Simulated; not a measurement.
One hole is added to a 72-atom supercell of AlN (P6_3mc) at the PBE lattice constants (nearest periodic image 9.4 Å away), Γ point only, in the program (plane waves, PAW). It is computed spread over the relaxed neutral cell, and relaxed from a start on N (neighbours pushed out by 0.15 Å). No finite-size correction and no spin-orbit coupling are applied, the total moment is held at 1 μB, one start was tried, and the states were not tested for lower ones. The HSE06 run is left out, since the program doubted its electronic state.

```tsv
functional	E(relaxed) − E(spread) (eV)	largest site moment (μB)	sites sharing the spin	largest ionic move (Å)
PBE	-0.01	0.02 (N)	36.8	0.00
r2SCAN	-0.01	0.02 (N)	36.1	0.00
```

Question: Which functionals keep a small polaron, and what does the comparison show?

Answer: PBE: the carrier spreads out and no small polaron survives. r2SCAN: the carrier spreads out and no small polaron survives.

Processor time of the three steps on one machine, over the cheapest level (rough): PBE 1.0, r2SCAN 4.

The program is a first-principles code.
